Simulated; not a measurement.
Starting structure for Cu on the 1x1 (101) surface of tetragonal HfO2 (a metastable polymorph) (cut with top plane O), one in a 1x1 cell, started at the site 'over O at depth 1.5 Å'.

Host crystal: tetragonal HfO2, with a band gap (PBE, scalar-relativistic without spin-orbit coupling).

```yaml
crystal:
  lattice:
    - [3.60437, 0.00000, 0.00000]
    - [0.00000, 6.37980, 0.00000]
    - [0.00000, 0.00000, 27.00000]
  atoms:
    - { symbol: O, position: [0.50000, 0.49823, 0.35994] }
    - { symbol: O, position: [0.00000, 0.06249, 0.36635] }
    - { symbol: Hf, position: [0.00000, 0.67743, 0.39515] }
    - { symbol: Hf, position: [0.50000, 0.20103, 0.38953] }
    - { symbol: O, position: [0.50000, 0.82681, 0.41413] }
    - { symbol: O, position: [0.00000, 0.39012, 0.42622] }
    - { symbol: O, position: [0.50000, 0.16626, 0.46739] }
    - { symbol: O, position: [0.00000, 0.72762, 0.47620] }
    - { symbol: Hf, position: [0.00000, 0.35300, 0.50309] }
    - { symbol: Hf, position: [0.50000, 0.87026, 0.49690] }
    - { symbol: O, position: [0.50000, 0.49563, 0.52380] }
    - { symbol: O, position: [0.00000, 0.05699, 0.53261] }
    - { symbol: O, position: [0.50000, 0.83313, 0.57378] }
    - { symbol: O, position: [0.00000, 0.39644, 0.58587] }
    - { symbol: Hf, position: [0.00000, 0.02223, 0.61047] }
    - { symbol: Hf, position: [0.50000, 0.54583, 0.60485] }
    - { symbol: O, position: [0.50000, 0.16076, 0.63365] }
    - { symbol: O, position: [0.00000, 0.72503, 0.64006] }
    - { symbol: Cu, position: [0.00000, 0.39644, 0.69414] }
```

Calculation: PBE (plane waves to 420 eV, PAW).

Set-up: 19 atoms, 7.6 Å thick at the start under the adsorbate (thin: gaps and levels are the slab's own); mesh 6x3x1; 0.01 eV smearing; dipole correction on; 8 atoms held, the rest relaxed; start symmetry kept, larger cells not searched; spin-polarised, no spin-orbit, no U, no dispersion correction. Held atoms (counted from 1): 1, 2, 3, 4, 5, 6, 7, 8.

Question: Which atoms move most when this structure relaxes, how far, and what energy is gained?

Answer: the energy falls by 0.37 eV. The run ends with a moment of 0.0 μB a cell. At the end it is bonded to 2 Hf + O. In PBE this state lies 0.03 eV over the lowest of the starts that converged ('bridge O-O (span 4.0 Å)'). Moves over a fifth of the largest (Å, atoms counted from 1):

| atom | Δx | Δy | Δz |
|---|---|---|---|
| Cu19 | 0.00 | 1.06 | 0.18 |

Path of the relaxation:

```json
[
 {"step": "1", "E − E_final (eV)": "0.373", "largest force component (eV/Å)": "0.448"},
 {"step": "2", "E − E_final (eV)": "0.300", "largest force component (eV/Å)": "0.406"},
 {"step": "4", "E − E_final (eV)": "0.117", "largest force component (eV/Å)": "0.384"},
 {"step": "5", "E − E_final (eV)": "0.049", "largest force component (eV/Å)": "0.164"},
 {"step": "7", "E − E_final (eV)": "0.002", "largest force component (eV/Å)": "0.125"},
 {"step": "8", "E − E_final (eV)": "0.002", "largest force component (eV/Å)": "0.131"},
 {"step": "10", "E − E_final (eV)": "0.000", "largest force component (eV/Å)": "0.031"},
 {"step": "11", "E − E_final (eV)": "0.000", "largest force component (eV/Å)": "0.011"}
]
```
